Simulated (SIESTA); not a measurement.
Short convergence ladders for Lu (P-3m1, 2 atoms in the cell)

```
Lu
1.0
    1.74125    -3.01593     0.00000
    1.74125     3.01593     0.00000
    0.00000     0.00000     5.52225
Lu
2
Direct
  0.33333   0.66667   0.25905
  0.66667   0.33333   0.75000
```

Base method: GGA PBE, numerical atomic orbitals DZP, PseudoDojo PBE standard norm-conserving potentials (rewritten from UPF to PSML) (SIESTA).

Base settings: XC.functional = GGA; XC.authors = PBE; potentials = PseudoDojo PBE standard; PAO.BasisSize = DZP; PAO.EnergyShift = 0.01 Ry; MeshCutoff = 400 Ry; kgrid.MonkhorstPack = 5 5 3; OccupationFunction = MP; OccupationMPOrder = 0; ElectronicTemperature = 100 meV.

Core times come from one kind of shared machine, to one figure; runs under 30 s give none.

**The k-point mesh at a smearing width of 0.3 eV**

In this ladder: ElectronicTemperature = 300 meV.

Only quantities that move along the ladder and can be compared are tabulated.

| kgrid.MonkhorstPack | free energy less the last step's (meV/atom) | pressure (GPa) | largest difference of a force vector from the last step's (eV/Å) | core time / last (rough) |
|---|---|---|---|---|
| 4 4 2 | 14.19 | 2.48 | 0.022 | – |
| 5 5 3 | 19.13 | 1.91 | 0.002 | – |
| 6 6 3 | 3.89 | 1.52 | 0.004 | – |
| 7 7 4 | -1.38 | 1.49 | 0.002 | – |
| 10 10 6 | 0.18 | 1.50 | 0.000 | – |
| 12 12 7 | 0.01 | 1.50 | 0.000 | 0.3 |
| 14 14 8 | -0.02 | 1.50 | 0.000 | 0.4 |
| 17 17 10 | 0.00 | 1.50 | 0.000 | 0.6 |
| 21 21 12 | 0.00 | 1.50 | 0.000 | 1 |

Coarsest kgrid.MonkhorstPack that holds the free energy within 1 meV/atom of the last step, with all finer ones: 10 10 6; the step before is off by 1.4 meV/atom.

Coarsest kgrid.MonkhorstPack that holds the forces within 0.005 eV/Å of the last step, with all finer ones: 5 5 3; the step before is off by 0.022 eV/Å.

Coarsest kgrid.MonkhorstPack that holds the pressure within 0.1 GPa of the last step, with all finer ones: 6 6 3; the step before is off by 0.41 GPa.

**The width of Gaussian smearing**

In this ladder: kgrid.MonkhorstPack = 8 8 5.

Narrow widths need finer meshes than wide ones, so the last steps can hold mesh noise.

Only quantities that move along the ladder and can be compared are tabulated; pressure and forces are left out, as mesh noise rules them at narrow widths.

```tsv
ElectronicTemperature	free energy less the last step's (meV/atom)
1000 meV	-339.42
500 meV	-99.29
300 meV	-37.17
200 meV	-14.96
100 meV	0.00
```

Widest ElectronicTemperature that holds the free energy within 5 meV/atom: not settled: the last two steps still differ by 15 meV/atom, over half the tolerance, so the ladder does not show it.

**The SCF threshold**

In this ladder: SCF.DM.Tolerance = default; SCF.DM.Converge = false; SCF.H.Converge = false; SCF.FreeE.Converge = true.

The mesh stays at the base's, so the ladder's end is converged at best in this setting alone.

Only quantities that move along the ladder and can be compared are tabulated.

| SCF.FreeE.Tolerance | free energy less the last step's (meV/atom) | pressure (GPa) |
|---|---|---|
| 1.0E-01 eV | 0.74 | 1.66 |
| 1.0E-02 eV | 3.58 | 1.92 |
| 1.0E-03 eV | 0.00 | 1.81 |
| 1.0E-04 eV | 0.00 | 1.81 |
| 1.0E-05 eV | 0.00 | 1.81 |
| 1.0E-06 eV | 0.00 | 1.81 |
| 1.0E-07 eV | 0.00 | 1.81 |
| 1.0E-08 eV | 0.00 | 1.81 |
| 1.0E-10 eV | 0.00 | 1.81 |

Coarsest SCF.FreeE.Tolerance that holds the free energy within 1 meV/atom of the last step, with all finer ones: 1.0E-03 eV; the step before is off by 3.6 meV/atom.

Coarsest SCF.FreeE.Tolerance that holds the pressure within 0.1 GPa of the last step, with all finer ones: 1.0E-03 eV; the step before is off by 0.11 GPa.

On the base run: the starting cell has typed, rounded lattice constants, without a prior relaxation at this level. Its lattice was rescaled by up to half a per cent. One atom was moved a little off its site on purpose. Values carry the incompleteness of an atom-centred basis. Without a gap this mesh is coarse (it stands for a supercell whose shortest vector is 17 Å).

Left out of this page: 1 run of the series outside the window shown, repeating another row's setting, or not comparable; 1 run of the series failed or unconverged.
